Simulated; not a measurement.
**AlN: band gap against strain**

AlN (wurtzite, P6_3mc, 10.645 Å³/atom at rest, c along z) under a strain ε along a direction in the basal plane (axis x), the other axes held. PBE in a plane-wave DFT program (PAW, default set), 420 eV, 12×12×7 Γ-centred mesh, Fermi-Dirac smearing 0.05 eV; ions are relaxed within the symmetry of each cell. Gaps are the smallest over the k-mesh and a band path, without spin-orbit coupling; in all rows the valence edge lies at Γ and the conduction edge at Γ.

Here s stands for strain and Eg for gap.

| strain (%) | gap (eV) |
|---|---|
| -3.00 | ? |
| -1.80 | 4.232 |
| -1.20 | 4.166 |
| -0.60 | 4.100 |
| 0.00 | 4.034 |

Taking a straight line for Eg over the 4 complete rows: Means: s -0.90000, Eg 4.1330. About the means, the sum of products is -0.19800 and the sum of squares of s is 1.8000; the slope is their ratio. Least squares gives Eg = 4.0340 - 0.11000·s. Residuals (row less fit): 0.0000, 0.0000, 0.0000, 0.0000; standard error 0.0000 (degrees of freedom: 2). Over these rows the gap moves by -11 ± 0.02 eV per unit strain.

Question: Predict the withheld Eg at s = -3.00 from the fit, and compare with the calculation.

Answer: Eg = 4.0340 - 0.11000 × (-3.0) = 4.3640 eV. The calculation gives 4.328 eV, 0.0360 eV below the prediction (12.2 % of the range of Eg in the table). The row lies outside the fitted rows, so this is an extrapolation. The fitted rows scatter only by rounding.

One order more doesn't follow all runs of the series either: the slope changes along it, as where another band or valley takes over. Rows are the converged runs of the series near zero and its far end; series whose fitted rows scatter by over a few per cent of the range, as at a crossing or softening among them, aren't shown in this form. Most that stay on the fit to the last digits aren't either.
